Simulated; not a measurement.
Structure of molten IGZO (In6Ga12Zn6O33) (periodic cell): The frame is taken from the liquid, at a set temperature of 2300 K (mean kinetic temperature of the stretch 2297 K), run with the CHGNet potential and a short-range wall. O atoms were pushed apart under 1.9 Å during the dynamics, to hinder bonds among them. The volume is set by the preparation, not predicted. It is a model cell: composition and starting density were chosen by hand, and all elements were melted together. Levels lie close to the Fermi energy in this frame, and no moments were tried. The stretch lasted under a few ps.

```
CELL_PARAMETERS angstrom
      8.98775     0.00000     0.00000
      0.00000     8.98775     0.00000
      0.00000     0.00000     8.98775
ATOMIC_POSITIONS crystal
  In 0.43525 0.82553 0.23314
  In 0.62043 0.21793 0.45926
  In 0.38457 0.87253 0.81848
  In 0.76087 0.77162 0.97816
  In 0.59535 0.20805 0.81669
  In 0.49508 0.50696 0.07725
  Ga 0.01716 0.09073 0.77669
  Ga 0.27033 0.18451 0.05358
  Ga 0.55678 0.11513 0.08636
  Ga 0.95657 0.72582 0.33895
  Ga 0.61982 0.63146 0.37891
  Ga 0.27675 0.37499 0.78871
  Ga 0.59849 0.59563 0.72201
  Ga 0.12012 0.95405 0.50643
  Ga 0.26856 0.35733 0.36211
  Ga 0.94606 0.46411 0.80645
  Ga 0.92117 0.09156 0.35228
  Ga 0.89520 0.19508 0.03189
  Zn 0.08873 0.88459 0.06785
  Zn 0.25309 0.62502 0.52029
  Zn 0.96463 0.43995 0.46198
  Zn 0.77678 0.92698 0.60273
  Zn 0.10789 0.53750 0.10895
  Zn 0.39949 0.04123 0.49785
  O  0.81565 0.26807 0.37336
  O  0.40720 0.29744 0.20839
  O  0.89386 0.91260 0.81158
  O  0.32985 0.56554 0.72337
  O  0.06646 0.28799 0.19486
  O  0.79626 0.60141 0.79404
  O  0.65660 0.30222 0.02485
  O  0.82759 0.57144 0.35209
  O  0.62302 0.72702 0.55209
  O  0.14011 0.06370 0.92000
  O  0.36533 0.24514 0.51247
  O  0.25841 0.98245 0.65740
  O  0.10007 0.44621 0.92693
  O  0.50644 0.47208 0.36403
  O  0.59458 0.97828 0.94623
  O  0.58706 0.04960 0.62758
  O  0.85214 0.00757 0.09985
  O  0.95445 0.08380 0.57853
  O  0.06362 0.74940 0.51071
  O  0.83721 0.90368 0.39648
  O  0.99921 0.72438 0.12199
  O  0.38556 0.23062 0.89765
  O  0.52626 0.68800 0.88050
  O  0.15449 0.55511 0.34341
  O  0.34126 0.66310 0.07575
  O  0.32253 0.98976 0.10702
  O  0.57525 0.06266 0.27265
  O  0.37794 0.79502 0.45828
  O  0.06129 0.40830 0.65052
  O  0.57080 0.39604 0.67278
  O  0.12524 0.03893 0.32722
  O  0.85102 0.23857 0.81406
  O  0.64061 0.72977 0.19404
```

Calculation: PBE, scalar-relativistic without spin-orbit coupling (plane waves to 420 eV, PAW). Sampling: the zone centre alone; Fermi-Dirac width 0.1 eV; no spin polarisation. One k-point is coarse where levels lie close to the Fermi energy, as here: forces can move by some tenths of an eV/Å on a denser mesh.

**Question.** What static pressure (without the ions' kinetic part) does the frame have on this sampling and cutoff?

**Answer.** 2.74 GPa

**Question.** Give the DFT forces beside those of the CHGNet potential, and the mean absolute difference of the components.

**Answer.** 
```csv
atom,Fx,Fy,Fz,Fx CHGNet,Fy CHGNet,Fz CHGNet
In1,-1.35,1.28,-0.56,-1.07,1.22,-0.17
In2,-1.57,2.48,-0.37,-1.93,2.22,-0.05
In3,0.67,-0.46,1.02,0.67,-0.45,0.87
In4,0.28,1.93,-0.40,0.23,2.04,-0.54
In5,2.87,0.18,-3.24,2.52,0.09,-2.66
In6,1.30,-1.68,1.36,1.11,-1.30,1.15
Ga7,-3.38,-0.65,-2.81,-3.24,-0.81,-2.41
Ga8,-2.86,-0.41,3.60,-2.55,-0.15,3.33
Ga9,0.54,0.76,2.51,0.80,0.53,2.32
Ga10,-1.21,1.00,-0.26,-1.34,1.11,-0.05
Ga11,2.63,-0.84,0.25,2.37,-0.92,0.33
Ga12,-1.12,2.49,-1.98,-0.89,2.42,-1.64
Ga13,-0.09,-1.39,-2.88,-0.24,-1.12,-2.86
Ga14,-0.42,-2.00,1.39,-0.41,-1.81,1.01
Ga15,1.31,0.03,-0.88,1.11,-0.06,-0.73
Ga16,-1.90,-0.49,-1.45,-1.94,-0.38,-1.25
Ga17,-0.16,0.27,-1.40,-0.31,0.01,-1.53
Ga18,-0.35,0.75,0.90,-0.47,0.57,0.80
Zn19,1.79,4.27,-1.04,2.02,4.67,-1.06
Zn20,0.38,0.54,1.53,0.34,0.74,1.42
Zn21,-0.94,-0.55,-0.55,-1.02,-0.44,-0.36
Zn22,-0.14,-0.95,0.98,0.01,-1.03,1.01
Zn23,1.13,-0.09,1.62,1.03,-0.09,1.77
Zn24,-0.13,-2.06,0.01,-0.04,-2.08,-0.07
O25,1.56,-0.03,-0.20,1.61,0.02,-0.32
O26,-2.33,-0.35,-2.71,-2.49,-0.33,-2.78
O27,-0.56,-0.55,-0.35,-0.69,-0.50,-0.32
O28,-0.43,-0.28,-0.92,-0.48,-0.45,-0.59
O29,0.26,-0.28,-2.06,0.66,-0.11,-1.95
O30,1.16,-0.20,1.37,1.20,-0.39,1.29
O31,0.01,0.04,0.87,-0.03,-0.17,0.77
O32,0.30,-0.56,0.66,0.45,-0.69,0.43
O33,0.60,0.33,2.44,0.70,0.29,2.62
O34,0.86,0.29,2.64,0.97,0.17,2.54
O35,-1.13,1.02,-0.35,-1.03,0.97,-0.35
O36,-0.21,-0.01,1.11,-0.30,0.03,1.02
O37,1.76,-1.05,0.26,1.73,-1.20,-0.23
O38,-0.64,-0.24,-0.37,-0.64,-0.15,-0.59
O39,-0.88,-0.42,-1.81,-1.05,-0.14,-1.90
O40,0.38,0.44,0.26,0.34,0.48,0.15
O41,1.02,1.01,0.64,1.42,1.03,0.58
O42,1.52,-0.22,0.30,1.64,-0.15,0.28
O43,0.57,1.14,0.82,0.71,1.25,1.05
O44,0.24,-0.45,-0.84,0.40,-0.44,-1.03
O45,-2.07,-2.17,1.16,-2.11,-2.63,1.34
O46,-1.30,1.55,-1.62,-1.45,1.32,-1.47
O47,1.04,1.31,1.12,1.15,1.18,1.16
O48,0.59,-2.96,-0.75,0.75,-3.30,-1.02
O49,-2.35,0.65,1.10,-2.25,0.53,1.11
O50,0.31,-0.90,-0.61,-0.03,-0.64,-0.80
O51,-0.29,-1.06,2.58,-0.54,-0.82,2.19
O52,0.04,1.28,-1.15,-0.07,1.38,-1.40
O53,0.73,-0.59,-1.20,0.56,-0.43,-1.18
O54,0.68,-1.00,0.34,1.08,-1.01,0.40
O55,-0.22,-0.11,-0.68,-0.24,-0.14,-0.24
O56,1.58,0.47,1.91,1.46,0.51,2.00
O57,-0.06,-0.51,-1.33,-0.16,-0.41,-1.37
```
(forces in eV/Å)
Mean absolute difference 0.154 eV/Å against an r.m.s. DFT component of 1.33 eV/Å.
